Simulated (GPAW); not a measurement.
## A self-consistent single point of ZnS (P6_3mc, 8 atoms in the cell) with GPAW

Method of the run: PBE, GPAW PAW datasets PBE (gpaw-data 1.0.1) (plane waves; GPAW).

This input was run:

```python
from ase import Atoms
from ase.dft.kpoints import monkhorst_pack
from ase.units import GPa
from gpaw import GPAW

atoms = Atoms(['Zn', 'Zn', 'Zn', 'Zn', 'S', 'S', 'S', 'S'],
              cell=[[3.808950, 0.000000, 0.000000],
                    [-1.904475, 3.298647, 0.000000],
                    [0.000000, 0.000000, 12.452600]],
              scaled_positions=[[0.666667, 0.333333, 0.749930],
                                [0.333333, 0.666667, 0.249930],
                                [0.000000, 0.000000, 0.500000],
                                [0.000000, 0.000000, 0.000000],
                                [0.666667, 0.333333, 0.937730],
                                [0.333333, 0.666667, 0.437730],
                                [0.000000, 0.000000, 0.687340],
                                [0.000000, 0.000000, 0.187340]],
              pbc=True)

calc = GPAW(mode={'name': 'pw', 'ecut': 800},
            xc='PBE',
            kpts=monkhorst_pack((5, 5, 2)) + [0.5 / 5, 0.5 / 5, 0],
            occupations={'name': 'methfessel-paxton', 'width': 0.01, 'order': 0},
            nbands=-8,
            convergence={'forces': 0.001, 'bands': -6},
            symmetry={'symmorphic': False, 'tolerance': 0.0005},
            maxiter=150)

atoms.calc = calc

energy = atoms.get_potential_energy()
print('Energy (eV):', round(energy, 6))
forces = atoms.get_forces()
print('Forces (eV/Ang):')
print(forces.round(5))
stress = atoms.get_stress()
print('Stress (GPa, Voigt):', (stress / GPa).round(4))
```

Output (repeated stretches shortened):

```
Input parameters:
  convergence: {bands: -6,
                forces: 0.001}
  kpts: [[-0.3  -0.3  -0.25],
         [-0.3  -0.3   0.25],
         [-0.3  -0.1  -0.25],
         ...,
         [ 0.5   0.3   0.25],
         [ 0.5   0.5  -0.25],
         [ 0.5   0.5   0.25]]
  maxiter: 150
  mode: {ecut: 800,
         name: pw}
  nbands: -8
  occupations: {name: methfessel-paxton,
                order: 0,
                width: 0.01}
  symmetry: {symmorphic: False,
             tolerance: 0.0005}
  xc: PBE

species:
  Zn:
    name: Zinc
    Z: 30.0
    valence: 12
    core: 18
    charge: 0.0
    file: Zn.PBE.gz

    # Using partial waves for Zn as LCAO basis

  S:
    name: Sulfur
    Z: 16.0
    valence: 6
    core: 10
    charge: 0.0
    file: S.PBE.gz

    # Using partial waves for S as LCAO basis

Reference energy: -238875.786202  # eV

Spin-paired calculation

Convergence criteria:
 Maximum [total energy] change in last 3 cyles: 0.0005 eV / valence electron
 Maximum integral of absolute [dens]ity change: 0.0001 electrons / valence electron
 Maximum integral of absolute [eigenst]ate change: 4e-08 eV^2 / valence electron
 Maximum change in the atomic [forces] across last 2 cycles: 0.001 eV/Ang OR
Maximum error relative to the maximum force is below inf
 Maximum number of scf [iter]ations: 150

Symmetries present (total): 12
Symmetries with fractional translations: 6

  ( 1  1  0) + (   0)  ( 1  0  0) + (   0)  ( 0  1  0) + (   0)
  ( 0 -1  0) + (   0)  ( 0  1  0) + (   0)  (-1 -1  0) + (   0)
  ( 0  0  1) + (   0)  ( 0  0  1) + (   0)  ( 0  0  1) + (   0)

  ( 0 -1  0) + (   0)  (-1  0  0) + (   0)  (-1 -1  0) + (   0)
  (-1  0  0) + (   0)  ( 1  1  0) + (   0)  ( 1  0  0) + (   0)
  ( 0  0  1) + (   0)  ( 0  0  1) + (   0)  ( 0  0  1) + (   0)

  ( 1  1  0) + (   0)  ( 1  0  0) + (   0)  ( 0  1  0) + (   0)
  (-1  0  0) + (   0)  (-1 -1  0) + (   0)  ( 1  0  0) + (   0)
  ( 0  0  1) + (-1/2)  ( 0  0  1) + (-1/2)  ( 0  0  1) + (-1/2)

  ( 0 -1  0) + (   0)  (-1  0  0) + (   0)  (-1 -1  0) + (   0)
  ( 1  1  0) + (   0)  ( 0 -1  0) + (   0)  ( 0  1  0) + (   0)
  ( 0  0  1) + (-1/2)  ( 0  0  1) + (-1/2)  ( 0  0  1) + (-1/2)
Note: your k-points are not as symmetric as your crystal!
50 k-points: 5 x 5 x 2 Monkhorst-Pack grid + [1/10,1/10,0.000000]
9 k-points in the irreducible part of the Brillouin zone
       k-points in crystal coordinates                weights
   0:     0.10000000   -0.10000000    0.25000000          4/50
   1:     0.10000000    0.10000000    0.25000000          4/50
   2:     0.30000000   -0.30000000    0.25000000          4/50
   3:     0.30000000   -0.10000000    0.25000000          8/50
   4:     0.30000000    0.10000000    0.25000000          8/50
   5:     0.30000000    0.30000000    0.25000000          4/50
   6:     0.50000000    0.10000000    0.25000000          8/50
   7:     0.50000000    0.30000000    0.25000000          8/50
   8:     0.50000000    0.50000000    0.25000000          2/50

Wave functions: Plane wave expansion
  Cutoff energy: 800.000 eV
  Number of coefficients (min, max): 8026, 8054
  Pulay-stress correction: 0.000000 eV/Ang^3 (de/decut=0.000000)

Occupation numbers: Methfessel-Paxton:
  width: 0.0100  # eV
  order: 0

Eigensolver

Densities:
  Coarse grid: 25*25*84 grid
  Fine grid: 50*50*168 grid
  Total Charge: 0.000000

Density mixing:
  Method: separate
  Backend: pulay
  Linear mixing parameter: 0.05
  old densities: 5
  Damping of long wavelength oscillations: 50

Hamiltonian:
  XC and Coulomb potentials evaluated on a 50*50*168 grid
  External potential:
    NoExternalPotential

XC parameters: PBE with 2 nearest neighbor stencil

Number of atoms: 8
Number of atomic orbitals: 52
Number of bands in calculation: 44
Number of valence electrons: 72
Bands to converge: 38

Density initialized from atomic densities
  44 bands from LCAO basis set

Atomic positions and initial magnetic moments

Positions:
   0 Zn     1.904477    1.099548    9.338578    ( 0.0000,  0.0000,  0.0000)
   1 Zn    -0.000002    2.199099    3.112278    ( 0.0000,  0.0000,  0.0000)
   2 Zn     0.000000    0.000000    6.226300    ( 0.0000,  0.0000,  0.0000)
   3 Zn     0.000000    0.000000    0.000000    ( 0.0000,  0.0000,  0.0000)
   4 S      1.904477    1.099548   11.677177    ( 0.0000,  0.0000,  0.0000)
   5 S     -0.000002    2.199099    5.450877    ( 0.0000,  0.0000,  0.0000)
   6 S      0.000000    0.000000    8.559170    ( 0.0000,  0.0000,  0.0000)
   7 S      0.000000    0.000000    2.332870    ( 0.0000,  0.0000,  0.0000)

Unit cell:
           periodic     x           y           z      points  spacing
  1. axis:    yes    3.808950    0.000000    0.000000    25     0.1319
  2. axis:    yes   -1.904475    3.298647    0.000000    25     0.1319
  3. axis:    yes    0.000000    0.000000   12.452600    84     0.1482

  Lengths:   3.808950   3.808950  12.452600
  Angles:   90.000000  90.000000 120.000003

Effective grid spacing dv^(1/3) = 0.1439

     iter     time        total  log10-change:
                         energy   eigst   dens  force
iter:   1 --:--:--   -28.235815   +0.74
iter:   2 --:--:--   -28.509120   +0.31  -1.17
iter:   3 --:--:--   -27.802601   -0.57  -1.20
iter:   4 --:--:--   -27.685138   -1.12  -1.41
iter:   5 --:--:--   -27.704469   -1.87  -1.60
iter:   6 --:--:--   -27.704313c  -2.44  -2.74
iter:   7 --:--:--   -27.739681c  -2.63  -2.69
iter:   8 --:--:--   -27.691206   -2.53  -2.51
iter:   9 --:--:--   -27.691790   -2.74  -2.98
iter:  10 --:--:--   -27.694804c  -3.39  -3.21
iter:  11 --:--:--   -27.697219c  -3.93  -3.04
iter:  12 --:--:--   -27.697046c  -4.64  -2.94
iter:  13 --:--:--   -27.692690c  -3.98  -2.94
iter:  14 --:--:--   -27.690794c  -3.18  -3.14
iter:  15 --:--:--   -27.690384c  -4.60  -3.58
   [... 2 lines left out ...]
iter:  18 --:--:--   -27.690337c  -5.94  -3.67
iter:  19 --:--:--   -27.690289c  -5.52  -3.77
iter:  20 --:--:--   -27.690322c  -5.02  -3.88
iter:  21 --:--:--   -27.690290c  -6.06  -3.93
iter:  22 --:--:--   -27.690293c  -7.09  -3.99
iter:  23 --:--:--   -27.690307c  -6.30  -4.02c
iter:  24 --:--:--   -27.690291c  -5.17  -4.17c
iter:  25 --:--:--   -27.690296c  -6.17  -4.36c
iter:  26 --:--:--   -27.690285c  -6.58  -4.26c
iter:  27 --:--:--   -27.690281c  -6.51  -4.43c
iter:  28 --:--:--   -27.690280c  -7.23  -4.68c
iter:  29 --:--:--   -27.690285c  -6.21  -4.88c
iter:  30 --:--:--   -27.690283c  -7.50c -4.53c
iter:  31 --:--:--   -27.690286c  -7.15  -4.62c
iter:  32 --:--:--   -27.690280c  -6.16  -4.50c
iter:  33 --:--:--   -27.690280c  -7.23  -5.10c
iter:  34 --:--:--   -27.690280c  -7.72c -5.18c -2.56
iter:  35 --:--:--   -27.690280c  -8.51c -5.24c -3.94c

Converged after 35 iterations.

Dipole moment: (0.000000, -0.000000, 7.005547) |e|*Ang

Energy contributions relative to reference atoms: (reference = -238875.786202)

Kinetic:        +45.872415
Potential:      -38.837545
External:        +0.000000
XC:             -35.042626
Entropy (-ST):   +0.000000
Local:           +0.317475
SIC:             +0.000000
--------------------------
Free energy:    -27.690280
Extrapolated:   -27.690280

Showing only first 2 kpts
 Kpt  Band  Eigenvalues  Occupancy
  0    34      3.62344    2.00000
  0    35      3.72548    2.00000
  0    36      6.81364    0.00000
  0    37      7.57259    0.00000

  1    34      3.46043    2.00000
  1    35      3.50978    2.00000
  1    36      7.38923    0.00000
  1    37      8.10611    0.00000

Fermi level: 4.83077

Gap: 3.088 eV
Transition (v -> c):
  (s=0, k=0, n=35, [0.10, -0.10, 0.25]) -> (s=0, k=0, n=36, [0.10, -0.10, 0.25])
No difference between direct/indirect transitions
Energy (eV): -27.69028

Forces in eV/Ang:
  0 Zn   -0.00000    0.00000    0.01058
  1 Zn   -0.00000   -0.00000    0.01058
  2 Zn    0.00000   -0.00000    0.00675
  3 Zn    0.00000    0.00000    0.00675
  4 S     0.00000    0.00000   -0.01127
  5 S     0.00000   -0.00000   -0.01127
  6 S    -0.00000   -0.00000   -0.00588
  7 S    -0.00000    0.00000   -0.00588

Stress tensor:
    -0.014432     0.000000    -0.000000
     0.000000    -0.014432     0.000000
    -0.000000     0.000000    -0.015166
Stress (GPa, Voigt): [-2.3123 -2.3123 -2.4299  0.     -0.      0.    ]
```

The run converged in 35 iterations. The printed gap is only the smallest one on this shifted mesh, which leaves out Γ, where ZnS has its band edges. PBE's gap for this crystal is therefore clearly smaller than 3.088 eV, and reading it takes a band run or a mesh with Γ. GPAW prints stress with tension positive.

The starting cell comes from a database of computed structures (which also holds hypothetical and non-ambient phases and stackings), without a prior relaxation at this level.

Cost on one core of a shared machine: roughly 3 min.
